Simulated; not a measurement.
Results of LDA (PAW) for HfSeS (P3m1, No. 156, 3 atoms in the cell; start mp-1224282).

Numerical settings: plane-wave cutoff 520 eV, 12×12×6 k mesh (along the axes of the cell as run), Fermi–Dirac smearing 0.01 eV, scalar-relativistic PAW data made under PBE.

Cell (relaxed at this level):

```cif
data_HfSSe
_chemical_formula_sum 'Hf1 Se1 S1'
_space_group_name_H-M_alt 'P 1'
_space_group_IT_number 1
_cell_length_a 3.61099
_cell_length_b 3.61099
_cell_length_c 5.84853
_cell_angle_alpha 90.000
_cell_angle_beta 90.000
_cell_angle_gamma 120.000
loop_
_space_group_symop_operation_xyz
  'x, y, z'
loop_
_atom_site_label
_atom_site_type_symbol
_atom_site_fract_x
_atom_site_fract_y
_atom_site_fract_z
_atom_site_occupancy
Hf1 Hf 0.00000 0.00000 0.98722 1
Se1 Se 0.33333 0.66667 0.26383 1
S1 S 0.66667 0.33333 0.74894 1
```

Predict the band gap and smallest direct gap on the k points sampled.


band gap: 0.30 eV
smallest direct gap on the k points sampled: 1.39 eV

Spin–orbit coupling is not included; it would split the degenerate top of the valence band at Γ and narrow the gap somewhat.

Static lattice: no zero-point or thermal effects.

A start named mp-… is a Materials Project structure, which need not be a measured phase.
